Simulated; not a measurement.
Base system: a 16-atom supercell of ZrN in the rock salt structure (space group Fm-3m, No. 225; a = 4.552 Å) at its relaxed geometry.

The values are results of DFT with PBEsol, PAW potentials and a 420 eV plane-wave cutoff, no spin-orbit coupling, not measurements.

Before the change:

| Item | Value |
|---|---|
| Pressure | 0.0 GPa |
| Mean distance from the defect site to its nearest host atoms | 4.30 bohr |

The change: one Zr atom is replaced by Hf, atoms relaxed at fixed cell, starting from a slightly rattled geometry.

Tabulated Pauling electronegativity and covalent radius: Zr 1.33, 1.75 Å; Hf 1.30, 1.75 Å.

Problem. Predict the new pressure, largest displacement of a host atom from its site in the perfect cell and mean distance from the defect site to its nearest host atoms.

Solution. The pressure goes from zero to -1.0 GPa; the largest displacement of a host atom from its site in the perfect cell is 0.03 Å; the mean distance from the defect site to its nearest host atoms decreases by 0.055 bohr (4.30 bohr → 4.25 bohr).

In so small a cell the defect repeats every few ångströms: this is an ordered compound, not a dilute defect. All final runs are without spin polarisation. An odd electron count without spin: ZrN. The defect cell is not spin-polarised.
